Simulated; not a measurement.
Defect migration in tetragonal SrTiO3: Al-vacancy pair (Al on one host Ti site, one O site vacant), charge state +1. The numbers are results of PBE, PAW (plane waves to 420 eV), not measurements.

Settings: 80 host sites, the relaxed PBE lattice, one k-point at (0.250, 0.250, 0.250), smearing 0.01 eV, spin-restricted, no image-charge correction. Static, classical nuclei. The charge state is imposed; whether it is stable for some Fermi level was not computed. Forms of the defect that were not tried may lie lower.

Barriers: single points on a 2×2×2 k-point mesh shifted by half a step at the bands' geometries.

Relaxed starting cell (atoms counted from 1):

```yaml
crystal:
  lattice:
    - [11.11060, 0.00000, 0.00000]
    - [0.00000, 11.11060, 0.00000]
    - [0.00000, 0.00000, 7.89363]
  atoms:
    - { symbol: Sr, position: [0.25599, 0.99841, 0.25249] }
    - { symbol: Sr, position: [0.24896, 0.49935, 0.25282] }
    - { symbol: Sr, position: [0.74371, 0.99815, 0.25185] }
    - { symbol: Sr, position: [0.74555, 0.49933, 0.25259] }
    - { symbol: Sr, position: [0.99760, 0.25667, 0.25237] }
    - { symbol: Sr, position: [0.99734, 0.74425, 0.25194] }
    - { symbol: Sr, position: [0.49896, 0.24964, 0.25302] }
    - { symbol: Sr, position: [0.49893, 0.74641, 0.25267] }
    - { symbol: Al, position: [0.99970, 0.99996, 0.98030] }
    - { symbol: Ti, position: [0.99735, 0.49893, 0.00601] }
    - { symbol: Ti, position: [0.49818, 0.99810, 0.00604] }
    - { symbol: Ti, position: [0.49660, 0.49752, 0.00347] }
    - { symbol: Ti, position: [0.24368, 0.24414, 0.01033] }
    - { symbol: Ti, position: [0.24416, 0.75282, 0.00922] }
    - { symbol: Ti, position: [0.75203, 0.24491, 0.00906] }
    - { symbol: Ti, position: [0.75146, 0.75194, 0.00904] }
    - { symbol: O, position: [0.25822, 0.25622, 0.24381] }
    - { symbol: O, position: [0.25981, 0.75071, 0.24469] }
    - { symbol: O, position: [0.75145, 0.25913, 0.24483] }
    - { symbol: O, position: [0.74991, 0.74780, 0.24545] }
    - { symbol: O, position: [0.99490, 0.49868, 0.24453] }
    - { symbol: O, position: [0.49610, 0.99820, 0.24447] }
    - { symbol: O, position: [0.49713, 0.49907, 0.24559] }
    - { symbol: O, position: [0.12487, 0.37460, 0.99582] }
    - { symbol: O, position: [0.12058, 0.88149, 0.01754] }
    - { symbol: O, position: [0.62641, 0.37518, 0.99034] }
    - { symbol: O, position: [0.62624, 0.87718, 0.99525] }
    - { symbol: O, position: [0.11939, 0.11977, 0.02262] }
    - { symbol: O, position: [0.12538, 0.62667, 0.00278] }
    - { symbol: O, position: [0.62609, 0.12602, 0.00258] }
    - { symbol: O, position: [0.62736, 0.62799, 0.99452] }
    - { symbol: O, position: [0.37466, 0.37531, 0.98402] }
    - { symbol: O, position: [0.37518, 0.87673, 0.98682] }
    - { symbol: O, position: [0.87612, 0.37577, 0.98660] }
    - { symbol: O, position: [0.88144, 0.88197, 0.01489] }
    - { symbol: O, position: [0.37411, 0.12541, 0.99094] }
    - { symbol: O, position: [0.37463, 0.62690, 0.98760] }
    - { symbol: O, position: [0.88108, 0.12101, 0.01533] }
    - { symbol: O, position: [0.87661, 0.62675, 0.99038] }
    - { symbol: Sr, position: [0.99727, 0.25653, 0.75650] }
    - { symbol: Sr, position: [0.99740, 0.74330, 0.75768] }
    - { symbol: Sr, position: [0.49879, 0.24897, 0.75723] }
    - { symbol: Sr, position: [0.49871, 0.74739, 0.75723] }
    - { symbol: Sr, position: [0.25622, 0.99826, 0.75612] }
    - { symbol: Sr, position: [0.24843, 0.49913, 0.75736] }
    - { symbol: Sr, position: [0.74306, 0.99828, 0.75841] }
    - { symbol: Sr, position: [0.74661, 0.49898, 0.75707] }
    - { symbol: Ti, position: [0.24605, 0.24675, 0.50577] }
    - { symbol: Ti, position: [0.24668, 0.74815, 0.50499] }
    - { symbol: Ti, position: [0.74748, 0.24732, 0.50476] }
    - { symbol: Ti, position: [0.74744, 0.74809, 0.50561] }
    - { symbol: Ti, position: [0.99929, 0.99955, 0.51916] }
    - { symbol: Ti, position: [0.99708, 0.49850, 0.50660] }
    - { symbol: Ti, position: [0.49808, 0.99754, 0.50654] }
    - { symbol: Ti, position: [0.49628, 0.49702, 0.50926] }
    - { symbol: O, position: [0.00398, 0.00304, 0.74866] }
    - { symbol: O, position: [0.00668, 0.50360, 0.74507] }
    - { symbol: O, position: [0.50535, 0.00456, 0.74501] }
    - { symbol: O, position: [0.50399, 0.50308, 0.74476] }
    - { symbol: O, position: [0.23596, 0.23885, 0.74290] }
    - { symbol: O, position: [0.23596, 0.75834, 0.74326] }
    - { symbol: O, position: [0.75647, 0.23770, 0.74339] }
    - { symbol: O, position: [0.75713, 0.76003, 0.74367] }
    - { symbol: O, position: [0.37573, 0.12682, 0.49664] }
    - { symbol: O, position: [0.37467, 0.62760, 0.50280] }
    - { symbol: O, position: [0.88139, 0.12281, 0.47049] }
    - { symbol: O, position: [0.87698, 0.62758, 0.49817] }
    - { symbol: O, position: [0.37466, 0.37546, 0.50744] }
    - { symbol: O, position: [0.37524, 0.87746, 0.50431] }
    - { symbol: O, position: [0.87674, 0.37599, 0.50477] }
    - { symbol: O, position: [0.88071, 0.88143, 0.47594] }
    - { symbol: O, position: [0.12236, 0.12285, 0.46625] }
    - { symbol: O, position: [0.12567, 0.62775, 0.48768] }
    - { symbol: O, position: [0.62723, 0.12611, 0.48786] }
    - { symbol: O, position: [0.62700, 0.62741, 0.49764] }
    - { symbol: O, position: [0.12621, 0.37628, 0.49164] }
    - { symbol: O, position: [0.12212, 0.88174, 0.46832] }
    - { symbol: O, position: [0.62688, 0.37510, 0.49995] }
    - { symbol: O, position: [0.62671, 0.87719, 0.49303] }
```
Cell charge +1.

End state 1 differs by these moves (Å; atoms that move under 0.15 Å are left out):

```tsv
atom	element	Δx	Δy	Δz
18	O	-0.18	0.12	0.11
28	O	0.08	0.01	-0.17
32	O	-0.05	0.05	0.13
35	O	-0.10	-0.02	-0.12
49	Ti	0.11	-0.14	-0.05
52	Ti	-0.17	0.10	-0.15
55	Ti	0.06	-0.03	-0.14
56	O	0.08	-0.13	-0.04
60	O	0.09	0.17	0.08
62	O	-0.09	0.15	0.07
63	O	-0.13	-0.05	0.07
65	O	-0.13	-0.13	0.03
66	O	-0.19	-0.08	0.28
67	O	-0.19	-0.15	0.09
70	O	0.12	-0.13	0.00
71	O	0.13	-0.21	0.20
72	O	0.02	0.00	0.27
73	O	-0.18	0.25	0.11
74	O	-0.12	0.14	0.09
75	O	-0.17	0.13	0.03
76	O	0.10	0.13	0.05
77	O	-1.28	1.25	-1.66
78	O	0.12	0.16	-0.02
```

Problem. Estimate the forward and backward barriers to end state 1 that PBE, PAW returns for this input.

Solution. forward 0.53 eV, backward 0.28 eV; at the saddle point atom 77 has neighbours Ti at 1.77 Å. The saddle point's order was not checked.
